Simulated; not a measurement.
ZrS2 on GaSe (ZrS2 octahedral (1T); the planes next to the gap being Se below and S above; facing atoms over hollows or bridges; layers strained to one cell; atoms relaxed in the fixed cell by PBE without a dispersion term, which leaves the layers too far apart), space group P3m1.

```xyz
7
Lattice="3.7709 0.0000 0.0000 -1.8855 3.2657 0.0000 0.0000 0.0000 28.8000" Properties=species:S:1:pos:R:3 pbc="T T T"
Se     1.8855     1.0886     8.5399
Ga     0.0000     2.1771     9.7314
Ga     0.0000     2.1771    12.1978
Se     1.8855     1.0886    13.3893
S      0.0000     2.1771    17.5233
Zr     1.8855     1.0886    18.9307
S      0.0000     0.0000    20.3376
```

Calculation: PBE (plane waves to 420 eV, PAW). Scalar-relativistic, without spin–orbit coupling; PBE gaps are too small against experiment. Its k-point mesh 9×9×1, Fermi–Dirac width 0.01 eV. A dipole correction is on.

Problem. List the levels next to the gap at Γ of this cell's own zone (1×1 for both layers, so nothing is folded), from the top of the valence band as sampled on the k-point mesh (the table ends after a fixed count of bands, which can cut a degenerate set).

Solution. 
```json
[
 {"band": "v4", "E − E_v (eV)": "-0.481"},
 {"band": "v3", "E − E_v (eV)": "-0.363"},
 {"band": "v2", "E − E_v (eV)": "-0.363"},
 {"band": "v1", "E − E_v (eV)": "-0.084"},
 {"band": "c1", "E − E_v (eV)": "0.979"},
 {"band": "c2", "E − E_v (eV)": "0.979"},
 {"band": "c3", "E − E_v (eV)": "1.994"},
 {"band": "c4", "E − E_v (eV)": "2.149"}
]
```
